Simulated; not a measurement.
## Point defects in SnSe

Consider a 16-atom supercell of SnSe in the GeS type structure (space group Pnma, No. 62; layered, stacked along the Cartesian x axis) at its relaxed geometry.

```xyz
16
Lattice="11.4932 0.0000 0.0000 0.0000 4.1690 -4.3845 0.0000 4.1690 4.3845" Properties=species:S:1:pos:R:3 pbc="T T T"
Sn     1.3548     1.0422     0.4159
Sn     1.3548     5.2112     0.4159
Sn     4.3918     3.1267     2.6082
Sn     4.3918     3.1267    -1.7763
Sn    10.1384     7.2957    -0.4159
Sn    10.1384     3.1267    -0.4159
Sn     7.1014     5.2112    -2.6082
Sn     7.1014     5.2112     1.7763
Se     9.8492     5.2112    -2.2911
Se     9.8492     5.2112     2.0934
Se     7.3906     7.2957    -0.0988
Se     7.3906     3.1267    -0.0988
Se     1.6440     3.1267     2.2911
Se     1.6440     3.1267    -2.0934
Se     4.1026     1.0422     0.0988
Se     4.1026     5.2112     0.0988
```

One neutral defect a cell, atoms relaxed at fixed cell.

All numbers come from PBE-D3(BJ) (plane waves to 420 eV, PAW, no SOC).

| change | pressure | largest displacement of a host atom from its site in the perfect cell |
|---|---|---|
| perfect supercell | 0.0 GPa | – |
| S on a Se site, symmetric start | -0.3 GPa | 0.11 Å |
| Se vacancy | ? | ? |
| Sn interstitial (started 2.28 Å from the nearest host atom), symmetric start | 4.8 GPa | 0.72 Å |
| Se on a Sn site (antisite), symmetric start | -1.2 GPa | 0.14 Å |

Some entries are withheld; estimate them.


- Se vacancy, pressure: 0.4 GPa
- Se vacancy, largest displacement of a host atom from its site in the perfect cell: 0.58 Å

In so small a cell the defect repeats every few ångströms: this is an ordered compound, not a dilute defect. A case with no gap was solved on a k-mesh chosen for an insulator, which is coarse for it. Defects with a symmetric start kept the site's symmetry and may sit on a saddle; the others started slightly shaken. Starting moments died away, wholly or in part, for S on a Se site, Se vacancy, Sn interstitial (started 2.28 Å from the nearest host atom) and Se on a Sn site (antisite); another magnetic solution may exist. The D3 term's C6 switches between coordination references near this geometry, which can add small steps to energies.

The program is a first-principles code.
